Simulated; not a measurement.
Take ZnCu2GeS4 (space group I-4, No. 82; a = 5.267 Å, c = 10.485 Å) as the base.

Levels (PAW): PBEsol (420 eV, without spin-orbit coupling); HSE06 (420 eV, no SOC).

The geometry is relaxed with PBEsol.

| Item | Result |
|---|---|
| PBEsol lowest conduction level above the VBM at special points | Γ 0.60 eV; X 0.78 eV; R 1.03 eV |

**Question.** How does going to HSE06 change the lowest conduction level above the VBM at special points?

**Answer.** The lowest conduction level above the VBM at special points becomes Γ 1.84 eV; X 1.91 eV; R 2.18 eV (PBEsol: Γ 0.60 eV; X 0.78 eV; R 1.03 eV).

Single points use the geometry relaxed with PBEsol. The levels and masses belong to the bands next to the band gap. Stability against distortions was not tested. All final runs are without spin polarisation.
